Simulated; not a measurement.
**Pressure series in MnNiO3**

Consider MnNiO₃ (space group R-3, No. 148; a = 4.8355 Å, c = 13.3436 Å (hexagonal axes); ferrimagnetic).

Cell and atoms are relaxed at each pressure.

Calculations: DFT with PBEsol, PAW potentials and a 420 eV plane-wave cutoff, scalar-relativistic without spin-orbit coupling.

| variant | lattice parameter a | largest site moment | band gap |
|---|---|---|---|
| base | 4.835 Å | 2.14 μB | 0.80 eV |
| pressure −2 GPa | (withheld) | 2.16 μB | 0.80 eV |
| pressure −1 GPa | (withheld) | 2.15 μB | 0.80 eV |
| pressure 0.3 GPa | 4.834 Å | 2.14 μB | 0.80 eV |
| pressure 0.7 GPa | 4.831 Å | 2.14 μB | 0.80 eV |
| pressure 1.5 GPa | 4.826 Å | 2.13 μB | 0.80 eV |
| pressure 3 GPa | (withheld) | 2.12 μB | 0.80 eV |
| pressure 5 GPa | 4.805 Å | 2.10 μB | 0.80 eV |
| pressure 7.5 GPa | 4.790 Å | 2.08 μB | 0.79 eV |
| pressure 10 GPa | (withheld) | 2.06 μB | 0.79 eV |

Problem. Fill in the withheld entries from the trend.

Solution. 
- pressure −2 GPa, lattice parameter a: 4.849 Å
- pressure −1 GPa, lattice parameter a: 4.842 Å
- pressure 3 GPa, lattice parameter a: 4.817 Å
- pressure 10 GPa, lattice parameter a: 4.777 Å

Load acts through the strain it causes; cell and atoms are relaxed under it. Stability against distortions was not tested. No other phases were tried under pressure. Seeded moments were not kept for the base. No Hubbard U is applied and the magnetic state is the run's own (MnNiO3 ferrimagnetic); small cells can't hold the antiferromagnetic order that many such compounds have, so gaps and moments can be off. A gap here joins edges of opposite spin (a spin-flip gap).
